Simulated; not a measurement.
Step by step: energy of one form of SiO2 over another

We look at the energy of one form of SiO2 over another. The value is E(A) − E(B), in meV per atom.

A: SiO2 (Pbcn), 12 atoms in the cell.
```yaml
crystal:
  lattice:
    - [-4.11468, 0.00000, 0.00000]
    - [0.00000, 0.00000, -4.52620]
    - [0.00000, -5.08160, 0.00000]
  atoms:
    - { symbol: Si, position: [0.50000, 0.25000, 0.65192] }
    - { symbol: Si, position: [0.50000, 0.75000, 0.34808] }
    - { symbol: Si, position: [0.00000, 0.75000, 0.84808] }
    - { symbol: Si, position: [0.00000, 0.25000, 0.15192] }
    - { symbol: O, position: [0.73092, 0.42011, 0.38239] }
    - { symbol: O, position: [0.26908, 0.57989, 0.61761] }
    - { symbol: O, position: [0.76908, 0.92011, 0.11761] }
    - { symbol: O, position: [0.23092, 0.07989, 0.88239] }
    - { symbol: O, position: [0.23092, 0.57989, 0.11761] }
    - { symbol: O, position: [0.76908, 0.42011, 0.88239] }
    - { symbol: O, position: [0.26908, 0.07989, 0.38239] }
    - { symbol: O, position: [0.73092, 0.92011, 0.61761] }
```

B: SiO2 (rutile, P4₂/mnm), 6 atoms in the cell. Conventional cell: a = 4.236 Å, b = 4.236 Å, c = 2.691 Å, α = 90.00°, β = 90.00°, γ = 90.00°.

The program with PAW potentials; structures come from PBE relaxations, nuclei static, no net charge. The program runs with its default PAW set. Other levels take these structures. The lattices are those relaxed with PBE, so at other levels the solids can be strained. A dispersion term (D3(BJ), or D4 for r2SCAN) was computed beside these levels and is taken off wherever the name lacks it. No phonons were computed, so the higher form may be unstable once its symmetry is let go.

Total energies of the cells in eV, at zero smearing width. They compare only within one column; the weights balance every element.

```csv
cell,atoms,weight,r2SCAN
A: SiO2 (Pbcn),12,+1,-7117.89151
B: SiO2 (rutile),6,−2,-3559.29165
```

r2SCAN: (-7117.89151) − 2 × (-3559.29165) = 0.692 eV; dividing by 12 atoms gives 58 meV/atom.

What follows from the r2SCAN value: Against the thermal energy at 300 K, k_BT = 25.9 meV, the difference of 57.6 meV per atom is 2.2 k_BT. To turn the order at 1000 K, where k_BT = 86.2 meV, the higher one would need 0.67 k_B per atom more entropy.
